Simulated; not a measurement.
Base system: CdSiP2 in the chalcopyrite structure (space group I-42d, No. 122).

```cif
data_Cd2P4Si2
_chemical_formula_sum 'Cd2 Si2 P4'
_space_group_name_H-M_alt 'P 1'
_space_group_IT_number 1
_cell_length_a 6.59471
_cell_length_b 6.59471
_cell_length_c 6.59471
_cell_angle_alpha 129.328
_cell_angle_beta 129.328
_cell_angle_gamma 74.484
loop_
_space_group_symop_operation_xyz
  'x, y, z'
loop_
_atom_site_label
_atom_site_type_symbol
_atom_site_fract_x
_atom_site_fract_y
_atom_site_fract_z
_atom_site_occupancy
Cd1 Cd 0.75000 0.25000 0.50000 1
Cd2 Cd 0.00000 0.00000 0.00000 1
Si1 Si 0.25000 0.75000 0.50000 1
Si2 Si 0.50000 0.50000 0.00000 1
P1 P 0.16768 0.12500 0.54268 1
P2 P 0.58232 0.62500 0.45732 1
P3 P 0.37500 0.83232 0.95732 1
P4 P 0.87500 0.41768 0.04268 1
```

Levels (PAW): PBEsol (420 eV, no SOC); r2SCAN (500 eV, no spin-orbit coupling).

The geometry is relaxed with PBEsol.

| Property | Result |
|---|---|
| PBEsol band gap | 1.24 eV |
| PBEsol pressure | 0.00 GPa |
| PBEsol gap character | direct at Γ |

With r2SCAN at the same geometry, the band gap rises by 0.35 eV, from 1.24 eV to 1.59 eV; the pressure goes from zero to 1.30 GPa; the gap character stays direct at Γ.

Single points use the geometry relaxed with PBEsol. Their cutoffs differ, which shifts pressures a little. Stability against distortions was not tested.
